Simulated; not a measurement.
**Net magnetic moment of the cell (μB)**

Cell A: MnSi (P2₁3), 8 atoms in the cell, k-point mesh 8×8×8 on the run's own vectors. Conventional cell: a = 4.517 Å, b = 4.517 Å, c = 4.517 Å, α = 90.00°, β = 90.00°, γ = 90.00°.

Cell B: FeSi (P2₁3), 8 atoms in the cell, k-point mesh 8×8×8 on the run's own vectors. Conventional cell: a = b = c = 4.448 Å, α = β = γ = 90.00°.

Cell C: CoSi (P2₁3), 8 atoms in the cell, k-point mesh 8×8×8 on the run's own vectors. Conventional cell: a = b = c = 4.4307 Å, α = β = γ = 90.00°.

All numbers come from an electronic-structure code, plane waves with PAW, the program's default PAW set, cutoff 420 eV, 500 eV for r2SCAN. The structures are at rest with PBE; other levels are single points on them. Neutral cells; Fermi-Dirac smearing of at most 0.05 eV in the solids, energies taken to zero width. The lattices are those relaxed with PBE, so at other levels the solids can be strained, which adds to the spread. The structures are the rest points that the relaxations reached, not proven lowest. Spin states are those reached from the starting moments, not proven ground states. A dispersion term ran beside these levels; it doesn't touch the electrons. Collinear spins.

```tsv
cell	PBE	r2SCAN
A	3.90 (0.97 per MnSi)	___
B	0.00	___
C	0.00	0.00
```

Q: Some entries are withheld; supply them.

A: 
- A, r2SCAN: 7.97 (1.99 per MnSi)
- B, r2SCAN: 4.16 (1.04 per FeSi)
